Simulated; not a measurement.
The parent structure is Si in the diamond structure (space group Fd-3m, No. 227; a = 5.470 Å).

Structures relaxed with PBE (PAW, no spin-orbit coupling), earlier PAW set.

Base:

Simulated powder pattern, Cu Kα1, λ = 1.54056 Å (kinematic, ideal powder, no thermal factors, no anomalous dispersion; the 8 strongest lines at most, above 2 %, up to 2θ = 90°):

| 2θ (°) | I/Imax (%) | hkl |
|---|---|---|
| 28.23 | 100 | (111) |
| 46.94 | 67 | (220) |
| 55.69 | 40 | (311) |
| 68.57 | 11 | (400) |
| 75.73 | 16 | (331) |
| 87.24 | 23 | (422) |

After one change:

Simulated powder pattern, Cu Kα1, λ = 1.54056 Å (kinematic, ideal powder, no thermal factors, no anomalous dispersion; the 8 strongest lines at most, above 2 %, up to 2θ = 90°):

```tsv
2θ (°)	I/Imax (%)
6.26	62
25.24	24
25.46	100
36.73	20
41.95	34
42.22	45
49.83	21
49.95	15
```

Task: Which change produced these results?
A) x(Sn) = 0.75, 8 atoms, C2/m
B) x(Sn) = 0.625, 8 atoms, Amm2
C) x(Sn) = 0.5, 8 atoms, R3m (arrangement B)

Result: C, x(Sn) = 0.5, 8 atoms, R3m (arrangement B). Its volume per atom is 27.93 Å³ against 20.46 Å³, and its space group is R3m (No. 160).

Each cell is one ordered arrangement of few atoms, which overstates ordering effects compared with a random alloy. Whether these cells are dynamically stable was not tested. All final runs are without spin polarisation.
